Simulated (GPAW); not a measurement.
σyy against uniaxial strain in rock-salt SrTe (space group 225): C12 (GPAW, LDA)

```
SrTe
1.0
    0.00000     3.26731     3.26731
    3.21830     0.00000     3.26731
    3.21830     3.26731     0.00000
Sr Te
1 1
Direct
  0.00000   0.00000   0.00000
  0.50000   0.50000   0.50000
```

Method of the run: LDA (Perdew-Wang 92), GPAW PAW datasets LDA (gpaw-data 1.0.1) (plane waves; GPAW 25.7.0). Settings: mode = pw; ecut = 585 eV; xc = LDA; kpts = 10 10 10; mesh shift (steps) = 0 0 0; occupations.name = fermi-dirac; occupations.width = 0.01 eV; nbands = -8; convergence.density = 1e-06 e/electron; convergence.energy = 1e-06 eV/electron; convergence.bands = -6; symmetry.symmorphic = false; symmetry.tolerance = 0.0005; maxiter = 120. The cell above is the first row's. The rows stretch one cube axis (x) by the strain ε and hold the other two. Stress is positive in tension. In all rows fractional positions and the k mesh are held.

| ε (%) | σyy (GPa) |
|---|---|
| -1.5 | -0.127 |
| -1.0 | -0.071 |
| -0.5 | -0.017 |
| 0.0 | 0.038 |
| 0.5 | 0.092 |
| 1.0 | 0.145 |
| 1.5 | 0.199 |
| 2.0 | ? |

The 7 complete rows are fitted with a parabola, σyy against ε. Least squares gives σyy = 0.0378 + 0.10850·ε - 0.00081·ε². Residuals (row less fit): -0.0002, 0.0005, -0.0003, 0.0002, 0.0002, -0.0005, 0.0003; standard error 0.0005 (degrees of freedom: 4). The slope at ε = 0, 0.10850 GPa per cent, gives C12 ≈ 100 × 0.10850 = 11 GPa, for the static lattice.

Predict the withheld σyy at ε = 2.0 from the fit, and compare with the calculation.

σyy = 0.0378 + 0.10850 × 2.0 - 0.00081 × 2.0² = 0.2516 GPa. The calculation gives 0.251 GPa, 0.0006 GPa below the prediction (0.2 % of the range of σyy in the table). The row lies outside the fitted rows, so this is an extrapolation. From the scatter of the fitted rows alone, a prediction at this place has a standard error of 0.0008 GPa, so the miss is 0.7 times that.

Carrying the step between the two nearest rows on in a straight line would have given 0.253, off by 0.002; series whose last step already gives the withheld value aren't shown. The reference cell has the volume at which an earlier scan in this program and functional put its minimum by a fit. The runs keep the symmetry of the cell, so they don't test it for distortions. The unstrained cell stands at a pressure of -0.04 GPa, and the constants belong to that pressure. By symmetry this strain leaves no force on the atoms; the largest in the rows is 0.000 eV/Å. Spin-orbit coupling is off. Cutoffs and mesh are single choices, not tested for convergence of this quantity. Series with a scatter that would blur these digits, or in which a gap closes, are not shown. Strain series were run only where this level's volume lies within 10 % of a first guess from the measured size.
